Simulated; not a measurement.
This concerns the energy change from cell B to cell A (1 Cu replaced by Ti, in a slab cell with 71 atoms a plane). Reaction: cell B + Ti (hcp) → cell A + Cu (fcc). The sign is products less reactants.

Cell A: a layer of BN (P6₃/mmc), 72 atoms, hexagonal cell of 15.04 Å (195.9 Å²), symmetry P3m1 within 0.02 Å, 1.9 Å thick under 15 Å of vacuum, in-plane vectors held at the crystal's; planes from bottom to top: B35N36 | Ti; B missing from the crystal's sites; added, foreign or displaced atoms, above the top plane: TiN3 bound through N to 2 B at 1.44 Å; spin state with PBE: net moment 1.0 μB a cell, k-point mesh 2×2×1.
```xyz
72
Lattice="15.0388 0.0000 0.0000 -7.5194 13.0240 0.0000 0.0000 0.0000 17.0342" Properties=species:S:1:pos:R:3 pbc="T T T"
B     -0.0047     1.4363     7.9389
N      1.2549     0.7238     7.9680
B     -1.2628     3.6122     7.9836
N     -0.0155     2.8731     8.0576
B     -2.5182     5.7897     7.9389
N     -1.2792     5.0620     8.0576
B     -3.7583     7.9602     7.8968
N     -2.5054     7.2369     7.9680
B     -5.0129    10.1297     7.8806
N     -3.7600     9.4064     7.8898
B     -6.2645    12.3011     7.8968
N     -5.0129    11.5765     7.8898
B      2.5065     1.4501     8.0767
N      3.7580     0.7238     7.9680
B      1.2097     3.5766     8.3685
N      2.5065     2.8880     8.3158
B     -0.0574     5.7714     8.3685
N      1.0850     4.9678     8.7180
B     -1.2507     7.9576     8.0767
N     -0.0054     7.2387     8.3158
B     -2.5067    10.1280     7.8968
N     -1.2539     9.4046     7.9680
B     -3.7613    12.3011     7.8968
N     -2.5080    11.5760     7.8585
B      5.0176     1.4363     7.9389
N      6.2670     0.7199     7.8228
B      3.8032     3.5766     8.3685
N      5.0284     2.8731     8.0576
N      3.9279     4.9678     8.7180
B      1.2393     8.0173     8.3685
N      2.5065     7.4297     8.7180
B     -0.0070    10.1393     7.9389
N      1.2427     9.4301     8.0576
B     -1.2553    12.2992     7.8260
N     -0.0027    11.5794     7.8228
B      7.5193     1.4458     7.7925
N      8.7723     0.7234     7.7478
B      6.2757     3.6122     7.9836
N      7.5213     2.8931     7.8282
B      5.0703     5.7714     8.3685
N      6.2921     5.0620     8.0576
B      3.7736     8.0173     8.3685
N      5.0183     7.2387     8.3158
B      2.5065    10.1408     7.9836
N      3.7702     9.4301     8.0576
B      1.2521    12.3010     7.7925
N      2.5065    11.5790     7.8282
B     10.0258     1.4471     7.7419
N     11.2794     0.7234     7.7478
B      8.7737     3.6185     7.7925
N     10.0258     2.8946     7.7478
B      7.5311     5.7897     7.9389
N      8.7762     5.0659     7.8228
B      6.2636     7.9576     8.0767
N      7.5183     7.2369     7.9680
B      5.0199    10.1393     7.9389
N      6.2668     9.4046     7.9680
B      3.7608    12.3010     7.7925
N      5.0156    11.5794     7.8228
B     12.5324     1.4458     7.7925
N     13.7846     0.7199     7.8228
B     11.2780     3.6185     7.7925
N     12.5304     2.8931     7.8282
B     10.0258     5.7908     7.8260
N     11.2755     5.0659     7.8228
B      8.7712     7.9602     7.8968
N     10.0258     7.2373     7.8585
B      7.5196    10.1280     7.8968
N      8.7729     9.4064     7.8898
B      6.2682    12.2992     7.8260
N      7.5209    11.5760     7.8585
Ti     2.5065     5.7884     9.6075
```

Cell B: a layer of BN (P6₃/mmc), 72 atoms, hexagonal cell of 15.04 Å (195.9 Å²), symmetry P3m1 within 0.02 Å, 1.7 Å thick under 15 Å of vacuum, in-plane vectors held at the crystal's; planes from bottom to top: B35N36 | Cu, its two faces unlike (dipole correction applied); added, foreign or displaced atoms, above the top plane: CuN3 bound through N to 2 B at 1.43 Å; spin state with PBE: parallel moments, net moment 2.0 μB a cell, k-point mesh 2×2×1.
```xyz
72
Lattice="15.0388 0.0000 0.0000 -7.5194 13.0240 0.0000 0.0000 0.0000 16.8618" Properties=species:S:1:pos:R:3 pbc="T T T"
B     -0.0074     1.4389     7.9466
N      1.2515     0.7258     7.9677
B     -1.2667     3.6135     7.9942
N     -0.0197     2.8759     8.0702
B     -2.5203     5.7914     7.9433
N     -1.2820     5.0623     8.0679
B     -3.7614     7.9614     7.8913
N     -2.5085     7.2382     7.9634
B     -5.0165    10.1313     7.8728
N     -3.7633     9.4078     7.8818
B     -6.2681    12.3032     7.8944
N     -5.0165    11.5783     7.8838
B      2.5030     1.4543     8.0700
N      3.7545     0.7257     7.9675
B      1.2143     3.5814     8.3687
N      2.5031     2.8912     8.2978
B     -0.0542     5.7784     8.3667
N      1.0542     4.9540     8.7439
B     -1.2518     7.9578     8.0656
N     -0.0075     7.2395     8.2941
B     -2.5098    10.1293     7.8920
N     -1.2570     9.4059     7.9634
B     -3.7648    12.3031     7.8942
N     -2.5113    11.5777     7.8578
B      5.0134     1.4388     7.9459
N      6.2636     0.7222     7.8268
B      3.7918     3.5812     8.3690
N      5.0258     2.8758     8.0698
N      3.9520     4.9537     8.7450
B      1.2344     8.0105     8.3657
N      2.5028     7.4631     8.7426
B     -0.0100    10.1395     7.9423
N      1.2407     9.4317     8.0660
B     -1.2587    12.3008     7.8276
N     -0.0056    11.5807     7.8247
B      7.5157     1.4475     7.7928
N      8.7688     0.7249     7.7452
B      6.2727     3.6135     7.9937
N      7.5177     2.8947     7.8293
B      5.0601     5.7783     8.3670
N      6.2879     5.0622     8.0680
B      3.7713     8.0103     8.3657
N      5.0132     7.2393     8.2941
B      2.5029    10.1428     7.9913
N      3.7652     9.4316     8.0665
B      1.2486    12.3023     7.7916
N      2.5030    11.5805     7.8279
B     10.0224     1.4486     7.7390
N     11.2759     0.7249     7.7463
B      8.7700     3.6200     7.7921
N     10.0224     2.8961     7.7456
B      7.5262     5.7914     7.9429
N      8.7721     5.0670     7.8247
B      6.2576     7.9577     8.0658
N      7.5143     7.2381     7.9633
B      5.0158    10.1395     7.9432
N      6.2628     9.4058     7.9639
B      3.7573    12.3024     7.7924
N      5.0115    11.5807     7.8260
B     12.5290     1.4475     7.7942
N     13.7811     0.7222     7.8281
B     11.2747     3.6200     7.7929
N     12.5270     2.8947     7.8306
B     10.0223     5.7921     7.8262
N     11.2726     5.0670     7.8253
B      8.7672     7.9614     7.8910
N     10.0223     7.2385     7.8557
B      7.5156    10.1293     7.8922
N      8.7691     9.4077     7.8815
B      6.2645    12.3009     7.8286
N      7.5171    11.5777     7.8583
Cu     2.5030     5.7907     9.4716
```

Reference: Cu (fcc, Fm-3m), 1 atom in the cell; spin state with PBE: run without spin, k-point mesh 28×28×28 on the run's own vectors. Conventional cell: a = b = c = 3.563 Å, α = β = γ = 90.00°.

Reference: Ti (hcp, P6₃/mmc), 2 atoms in the cell; spin state with PBE: run without spin, k-point mesh 24×24×14 on the run's own vectors. Conventional cell: a = 2.887 Å, b = 2.887 Å, c = 4.577 Å, α = 90.00°, β = 90.00°, γ = 120.00°.

Plane-wave PAW calculations with the program, its default PAW set, cutoff 420 eV, 500 eV for r2SCAN. The structures are at rest with PBE+D3(BJ), within the held lattices; other levels are single points on them. HSE06 runs on coarser k-point meshes, mended by the PBE difference between the two meshes. Some cells are metallic or hold partly filled levels, where a hybrid on a coarse mesh is less sure. Neutral cells; Fermi-Dirac smearing of at most 0.10 eV in the solids, energies taken to zero width. The lattices are those relaxed with PBE+D3(BJ), so at other levels the solids can be strained, which adds to the spread. Larger cells are relaxed from a start prepared with the learned potential CHGNet, on a coarser mesh till forces fall under 0.03 eV/Å, which some starts already meet. A dispersion term (D3(BJ), or D4 for r2SCAN) was computed beside these levels and is taken off wherever the name lacks it. No zero-point or thermal terms. No structure search was made; lower ones may exist. No Hubbard U is applied. Spin states are those reached from the starting moments, not proven ground states. No correction for cell size. Cell A has symmetry P3m1 within 0.02 Å and got no random move, so less symmetric positions, which may lie lower, weren't tried.

Problem. Estimate the value that r2SCAN+D4 returns for this input.

Solution. -4.28 eV, for cell B + Ti (hcp) → cell A + Cu (fcc).

Problem. List the value at the remaining levels and say how far they part.

Solution. 
```
Functional  value (eV)  less r2SCAN+D4
----------  ----------  --------------
PBE              -3.78            0.50
PBE+D3(BJ)       -3.82            0.46
r2SCAN           -4.14            0.14
HSE06            -4.47           -0.19
```

The levels shown span 0.69 eV, from HSE06 (-4.47) to PBE (-3.78).
